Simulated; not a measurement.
Pulling apart hcp Sc on a (10-10) plane

A periodic column of 10 atoms of hcp Sc on a (10-10) plane, 14.4 Å high with a cross-section of 17.15 Å², is opened rigidly by δ between two planes (Sc and Sc) that lie 1.92 Å apart in the crystal; no atom relaxes. E is the energy per area over the closed crystal. It reaches 2.38 J/m² at δ = 3.5 Å and 2.505 J/m² at 7 Å, which is taken as W, the work of separation into unrelaxed faces. Rose's binding relation, made for metals, has E = W·[1 - (1 + t)·exp(-t)] with t = δ/λ, so each row gives a t, and t should be a line through zero in δ. At large t a small error in W moves t much: 1 % in W is about 0.05 at t = 3. Computed with PBE (plane waves to 420 eV, PAW). All rows share a 13×8×3 k mesh and Fermi-Dirac smearing of 0.1 eV (energies taken to zero smearing), without spin polarisation or spin-orbit coupling.

| δ (Å) | t | E (J/m²) |
|---|---|---|
| 0.30 | 0.36 | 0.127 |
| 0.45 | 0.53 | 0.252 |
| 0.60 | 0.71 | 0.400 |
| 0.80 | 0.95 | 0.615 |
| 1.00 | 1.19 | 0.840 |
| 1.70 | ? | ? |

Q: Using a straight line, estimate the missing t at δ = 1.70 from the other rows, showing the fit.

A: With u = δ - 0.63, the rows have u = -0.33000, -0.18000, -0.03000, 0.17000, 0.37000. Means: u 0, t 0.748. About the means, the sum of products is 0.36630 and the sum of squares of u is 0.30800; the slope is their ratio. Least squares gives t = 0.748 + 1.189·u. Residuals (row less fit): 0.004, -0.004, -0.002, 0.000, 0.002; standard error 0.004 (degrees of freedom: 3). The slope gives λ = 0.84 Å, and the line's value at δ = 0 is 0.00, where the relation has zero. The relation's largest opening stress is W/(e·λ) = 2.505/(2.718 × 0.84) × 10 = 11 GPa; the steepest step between computed openings has 11 GPa. At the withheld row, u = 1.07000, so t = 0.748 + 1.189 × 1.07000 = 2.020. The calculation gives 2.10, 0.080 above the prediction (4.6 % of the range of t in the table). The row lies outside the fitted rows, so this is an extrapolation.

 Openings of 0.15, 1.3, 2.2 and 2.8 Å were run too and aren't shown. Only series are tabulated where E rises all the way to W of 0.6 J/m² or more and the shown t lie near a line through zero, so the table doesn't show how often the relation holds.

In energy, the predicted t means E = 2.505 × [1 - (1 + 2.02)·exp(-2.02)] = 1.50 J/m², against 1.56 J/m² from the run.

Each row is one calculation, so residuals can be the form's limits or numerical noise.
